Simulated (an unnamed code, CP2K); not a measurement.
A CP2K input for a self-consistent single point of Ti3Al (P1, 4 atoms in the cell) (DFT PBEsol, GPW, TZVP-MOLOPT-SR-GTH basis, GTH-PBE potentials (GTH_POTENTIALS)):

```
&GLOBAL
  PROJECT run
  RUN_TYPE ENERGY_FORCE
  PRINT_LEVEL LOW
&END GLOBAL
&FORCE_EVAL
  METHOD Quickstep
  STRESS_TENSOR ANALYTICAL
  &DFT
    BASIS_SET_FILE_NAME BASIS_MOLOPT_UCL
    POTENTIAL_FILE_NAME GTH_POTENTIALS
    &QS
      METHOD GPW
      EPS_DEFAULT 1E-11
    &END QS
    &MGRID
      CUTOFF 600
      REL_CUTOFF 50
      NGRIDS 5
    &END MGRID
    &SCF
      SCF_GUESS ATOMIC
      EPS_SCF 1E-7
      MAX_SCF 100
      ADDED_MOS 7
      &DIAGONALIZATION
        ALGORITHM STANDARD
      &END DIAGONALIZATION
      &MIXING
        METHOD BROYDEN_MIXING
        ALPHA 0.3
        NBUFFER 8
        BETA 1
      &END MIXING
      &SMEAR ON
        METHOD GAUSSIAN
        SIGMA [eV] 0.136
      &END SMEAR
    &END SCF
    &KPOINTS
      SCHEME MONKHORST-PACK 10 10 3
      GAMMA_CENTERED T
    &END KPOINTS
    &XC
      &XC_FUNCTIONAL
        &PBE
          PARAMETRIZATION PBESOL
        &END PBE
      &END XC_FUNCTIONAL
    &END XC
    &PRINT
      &MO
        EIGENVALUES T
        OCCUPATION_NUMBERS T
        NDIGITS 8
        FILENAME mo
        &EACH
          QS_SCF 0
        &END EACH
        ADD_LAST NUMERIC
      &END MO
      &MULLIKEN OFF
      &END MULLIKEN
    &END PRINT
  &END DFT
  &SUBSYS
    &CELL
      ABC 2.92754000 2.92753999 9.22636000
      ALPHA_BETA_GAMMA 90.00000000 90.00000000 120.00000010
      PERIODIC XYZ
    &END CELL
    &COORD
      Ti       1.50318347     0.88585235    -0.01498361
      Ti      -0.02744276     1.70192751     6.97020128
      Ti      -0.03387457     1.71181020     2.26492376
      Al       1.48567532     0.77105541     4.61939857
    &END COORD
    &KIND Ti
      BASIS_SET TZVP-MOLOPT-SR-GTH
      POTENTIAL GTH-PBE-q12
    &END KIND
    &KIND Al
      BASIS_SET TZVP-MOLOPT-SR-GTH
      POTENTIAL GTH-PBE-q3
    &END KIND
  &END SUBSYS
  &PRINT
    &FORCES ON
    &END FORCES
    &STRESS_TENSOR ON
    &END STRESS_TENSOR
  &END PRINT
&END FORCE_EVAL
```

Problem. Translate this input to the unnamed code.

Solution. One input that does it (others would too):

Unnamed-code input:
```yaml
crystal:
  lattice:
    - [2.927540, 0.000000, 0.000000]
    - [-1.463770, 2.535324, 0.000000]
    - [0.000000, 0.000000, 9.226360]
  atoms:
    - { symbol: Ti, position_ang: [1.503183, 0.885852, -0.014984] }
    - { symbol: Ti, position_ang: [-0.027443, 1.701928, 6.970201] }
    - { symbol: Ti, position_ang: [-0.033875, 1.711810, 2.264924] }
    - { symbol: Al, position_ang: [1.485675, 0.771055, 4.619399] }
kpoints:
  mp_grid:
    grid: [10, 10, 3]
hamiltonian:
  xc: pbesol
  pseudopotentials:
    paw: { folder: ./paw }
    kind: paw
scf:
  occupations:
    method: gaussian
    width: 0.136
output:
  forces: true
  eigenvalues: true
  stress: true
```

Basis settings and potentials, where a program has them, do not carry over. This input uses DFT, PBEsol, plane waves, PAW files made with PBE.

The starting cell comes from a database of computed structures (which also holds hypothetical and non-ambient phases and stackings), without a prior relaxation at this level. For this run, on top of that: atoms moved at random.
